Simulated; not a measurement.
Start of a relaxation of (CdS)7/(CdSe)9 wurtzite (0001) superlattice on CdS:

```yaml
crystal:
  lattice:
    - [4.19629, 0.00000, 0.00000]
    - [-2.09815, 3.63410, 0.00000]
    - [0.00000, 0.00000, 56.99128]
  atoms:
    - { symbol: Cd, position: [0.33333, 0.66667, 0.00000] }
    - { symbol: S, position: [0.33333, 0.66667, 0.04505] }
    - { symbol: Cd, position: [0.66667, 0.33333, 0.05991] }
    - { symbol: S, position: [0.66667, 0.33333, 0.10497] }
    - { symbol: Cd, position: [0.33333, 0.66667, 0.11983] }
    - { symbol: S, position: [0.33333, 0.66667, 0.16488] }
    - { symbol: Cd, position: [0.66667, 0.33333, 0.17974] }
    - { symbol: S, position: [0.66667, 0.33333, 0.22479] }
    - { symbol: Cd, position: [0.33333, 0.66667, 0.23965] }
    - { symbol: S, position: [0.33333, 0.66667, 0.28471] }
    - { symbol: Cd, position: [0.66667, 0.33333, 0.29957] }
    - { symbol: S, position: [0.66667, 0.33333, 0.34462] }
    - { symbol: Cd, position: [0.33333, 0.66667, 0.35948] }
    - { symbol: S, position: [0.33333, 0.66667, 0.40453] }
    - { symbol: Cd, position: [0.66667, 0.33333, 0.41939] }
    - { symbol: Se, position: [0.66667, 0.33333, 0.46791] }
    - { symbol: Cd, position: [0.33333, 0.66667, 0.48390] }
    - { symbol: Se, position: [0.33333, 0.66667, 0.53242] }
    - { symbol: Cd, position: [0.66667, 0.33333, 0.54842] }
    - { symbol: Se, position: [0.66667, 0.33333, 0.59693] }
    - { symbol: Cd, position: [0.33333, 0.66667, 0.61293] }
    - { symbol: Se, position: [0.33333, 0.66667, 0.66144] }
    - { symbol: Cd, position: [0.66667, 0.33333, 0.67744] }
    - { symbol: Se, position: [0.66667, 0.33333, 0.72595] }
    - { symbol: Cd, position: [0.33333, 0.66667, 0.74195] }
    - { symbol: Se, position: [0.33333, 0.66667, 0.79047] }
    - { symbol: Cd, position: [0.66667, 0.33333, 0.80646] }
    - { symbol: Se, position: [0.66667, 0.33333, 0.85498] }
    - { symbol: Cd, position: [0.33333, 0.66667, 0.87098] }
    - { symbol: Se, position: [0.33333, 0.66667, 0.91949] }
    - { symbol: Cd, position: [0.66667, 0.33333, 0.93549] }
    - { symbol: Se, position: [0.66667, 0.33333, 0.98400] }
```

Computed with PBE (plane waves to 420 eV, PAW). Spin–orbit coupling is left out. Its k-point mesh 9×9×1, Fermi–Dirac width 0.01 eV.

Held fixed: cell quantities a, b, angles; free forces relaxed under 0.02 eV/Å.

**Question.** What does it relax into, and how much energy is released?

**Answer.** The energy falls by 0.302 eV, and the end has space group P3m1, which the start had and the run cannot lower.

```yaml
crystal:
  lattice:
    - [4.19629, 0.00000, 0.00000]
    - [-2.09815, 3.63410, 0.00000]
    - [0.00000, 0.00000, 57.27481]
  atoms:
    - { symbol: Cd, position: [0.33333, 0.66667, 0.00161] }
    - { symbol: S, position: [0.33333, 0.66667, 0.04624] }
    - { symbol: Cd, position: [0.66667, 0.33333, 0.06112] }
    - { symbol: S, position: [0.66667, 0.33333, 0.10590] }
    - { symbol: Cd, position: [0.33333, 0.66667, 0.12077] }
    - { symbol: S, position: [0.33333, 0.66667, 0.16554] }
    - { symbol: Cd, position: [0.66667, 0.33333, 0.18041] }
    - { symbol: S, position: [0.66667, 0.33333, 0.22518] }
    - { symbol: Cd, position: [0.33333, 0.66667, 0.24004] }
    - { symbol: S, position: [0.33333, 0.66667, 0.28482] }
    - { symbol: Cd, position: [0.66667, 0.33333, 0.29968] }
    - { symbol: S, position: [0.66667, 0.33333, 0.34445] }
    - { symbol: Cd, position: [0.33333, 0.66667, 0.35932] }
    - { symbol: S, position: [0.33333, 0.66667, 0.40411] }
    - { symbol: Cd, position: [0.66667, 0.33333, 0.41898] }
    - { symbol: Se, position: [0.66667, 0.33333, 0.46572] }
    - { symbol: Cd, position: [0.33333, 0.66667, 0.48383] }
    - { symbol: Se, position: [0.33333, 0.66667, 0.53042] }
    - { symbol: Cd, position: [0.66667, 0.33333, 0.54855] }
    - { symbol: Se, position: [0.66667, 0.33333, 0.59514] }
    - { symbol: Cd, position: [0.33333, 0.66667, 0.61327] }
    - { symbol: Se, position: [0.33333, 0.66667, 0.65986] }
    - { symbol: Cd, position: [0.66667, 0.33333, 0.67799] }
    - { symbol: Se, position: [0.66667, 0.33333, 0.72458] }
    - { symbol: Cd, position: [0.33333, 0.66667, 0.74272] }
    - { symbol: Se, position: [0.33333, 0.66667, 0.78930] }
    - { symbol: Cd, position: [0.66667, 0.33333, 0.80744] }
    - { symbol: Se, position: [0.66667, 0.33333, 0.85402] }
    - { symbol: Cd, position: [0.33333, 0.66667, 0.87216] }
    - { symbol: Se, position: [0.33333, 0.66667, 0.91874] }
    - { symbol: Cd, position: [0.66667, 0.33333, 0.93689] }
    - { symbol: Se, position: [0.66667, 0.33333, 0.98347] }
```
